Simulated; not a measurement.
Data:

End structure of the (111) surface of silicon (in the relaxation like top atoms buckled by 1.2 Å), C on one of 4 atoms under the surface, no caps (bottom of the slab: built like the top, H on every dangling bond, free):

```yaml
crystal:
  lattice:
    - [7.73575, 0.00000, 0.00000]
    - [-3.86787, 6.69935, 0.00000]
    - [0.00000, 0.00000, 28.00000]
  atoms:
    - { symbol: Si, position: [0.50014, 0.99986, 0.34439] }
    - { symbol: Si, position: [0.50014, 0.50028, 0.34439] }
    - { symbol: Si, position: [0.99972, 0.99986, 0.34439] }
    - { symbol: Si, position: [0.00000, 0.50000, 0.34411] }
    - { symbol: Si, position: [0.16657, 0.83314, 0.37139] }
    - { symbol: Si, position: [0.16657, 0.33343, 0.37139] }
    - { symbol: Si, position: [0.66667, 0.83333, 0.37184] }
    - { symbol: Si, position: [0.66686, 0.33343, 0.37139] }
    - { symbol: Si, position: [0.66667, 0.83333, 0.45637] }
    - { symbol: Si, position: [0.66672, 0.33336, 0.45583] }
    - { symbol: Si, position: [0.16664, 0.83328, 0.45583] }
    - { symbol: Si, position: [0.16664, 0.33336, 0.45583] }
    - { symbol: Si, position: [0.33333, 0.66667, 0.48413] }
    - { symbol: Si, position: [0.33333, 0.16667, 0.48413] }
    - { symbol: Si, position: [0.83333, 0.66667, 0.48413] }
    - { symbol: Si, position: [0.83333, 0.16667, 0.48413] }
    - { symbol: Si, position: [0.83333, 0.66667, 0.56873] }
    - { symbol: Si, position: [0.83333, 0.16667, 0.56873] }
    - { symbol: Si, position: [0.33333, 0.66667, 0.56873] }
    - { symbol: Si, position: [0.33333, 0.16667, 0.56873] }
    - { symbol: Si, position: [0.49997, 0.49995, 0.59592] }
    - { symbol: Si, position: [0.49997, 0.00003, 0.59592] }
    - { symbol: Si, position: [0.00000, 0.50000, 0.59929] }
    - { symbol: Si, position: [0.00005, 0.00003, 0.59592] }
    - { symbol: C, position: [0.00000, 0.50000, 0.67167] }
    - { symbol: Si, position: [0.97624, 0.98812, 0.68062] }
    - { symbol: Si, position: [0.51188, 0.52376, 0.68062] }
    - { symbol: Si, position: [0.51188, 0.98812, 0.68062] }
    - { symbol: Si, position: [0.70315, 0.35158, 0.67805] }
    - { symbol: Si, position: [0.66667, 0.83333, 0.72237] }
    - { symbol: Si, position: [0.14842, 0.35158, 0.67805] }
    - { symbol: Si, position: [0.14842, 0.79685, 0.67805] }
    - { symbol: H, position: [0.50109, 0.99891, 0.29065] }
    - { symbol: H, position: [0.50109, 0.50218, 0.29065] }
    - { symbol: H, position: [0.99782, 0.99891, 0.29065] }
    - { symbol: H, position: [0.00000, 0.50000, 0.29036] }
```

Model: 36-atom slab, 11.7 Å thick at the start with caps and adatoms (thin: gaps and levels are the slab's own), 5x5x1 mesh, Fermi-Dirac 0.025 eV, dipole correction, 8 atoms held, the rest relaxed; start symmetry kept, larger cells not searched; no spin (no spin-polarised run to compare, though such a face may carry moments), no spin-orbit, no U. The slab shows no gap on its mesh. In PBE it lies 0.03 eV a 1x1 cell over the lowest computed structure of the same composition (C on one of 4 surface atoms, no caps).

Task: Give the work function of the top face at the level the program with PBE.

Result: 4.43 eV
